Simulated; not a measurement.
# Pressure series in Li

Take Li (space group R-3m, No. 166; a = 3.062 Å, c = 22.411 Å (hexagonal axes)) as the base.

Cell and atoms are relaxed at each pressure.

Method: PBEsol, PAW, cutoff 420 eV, scalar-relativistic without spin-orbit coupling.

| pressure (GPa) | volume per atom (Å³/atom) |
|---|---|
| -2 | 24.810 |
| -1 | 21.978 |
| 0 | 20.213 |
| 0.3 | 19.770 |
| 0.7 | 19.254 |
| 1.5 | ? |
| 5 | 15.821 |
| 7.5 | 14.637 |
| 10 | 13.732 |

### Question
Fit the third-order Birch–Murnaghan form P(V) = (3B₀/2)[(V₀/V)^(7/3) − (V₀/V)^(5/3)]·[1 + (3/4)(B₀′ − 4)((V₀/V)^(2/3) − 1)] (squares taken in P) to the rows shown and predict the withheld row.

### Answer
Least squares on the printed values gives V₀ = 20.181 Å³/atom, B₀ = 13.7 GPa, B₀′ = 3.4; this predicts 18.380 Å³/atom, and the run gives 18.369 Å³/atom, 0.011 lower.

Load acts through the strain it causes; cell and atoms are relaxed under it. Whether these cells are dynamically stable was not tested. Competing high-pressure phases were not computed. This is not the structure that Li has at room temperature and ambient pressure.
